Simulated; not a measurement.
The reference is an 8-atom supercell of Au in the fcc (Cu type) structure (space group Fm-3m, No. 225; a = 4.157 Å) at its relaxed geometry.

(Cell as relaxed with PBE.)

Levels (PAW, earlier PAW set): PBE (420 eV, no spin-orbit coupling); r2SCAN (500 eV, no SOC).

Each level relaxes its own structure.

The change: one H atom is added in an open site, starting 2.08 Å from the nearest host atom, atoms relaxed at fixed cell, starting from a slightly rattled geometry.

```tsv
quantity	PBE	r2SCAN
pressure	5.0 GPa	(withheld)
final site of the added atom	3 Au at 1.81 Å	(withheld)
largest displacement of a host atom from its site in the perfect cell	0.07 Å	(withheld)
```

Q: What does r2SCAN give?

A: 
- pressure, r2SCAN: 5.9 GPa
- final site of the added atom, r2SCAN: 4 Au at 1.85 Å (tetrahedral)
- largest displacement of a host atom from its site in the perfect cell, r2SCAN: 0.07 Å

PBE's pressure lies 0.9 GPa below r2SCAN's; they disagree on the final site of the added atom; the two agree on the largest displacement of a host atom from its site in the perfect cell. Neither level is exact; r2SCAN is the comparison here, not a measurement.

In so small a cell the defect repeats every few ångströms: this is an ordered compound, not a dilute defect. All final runs are without spin polarisation.
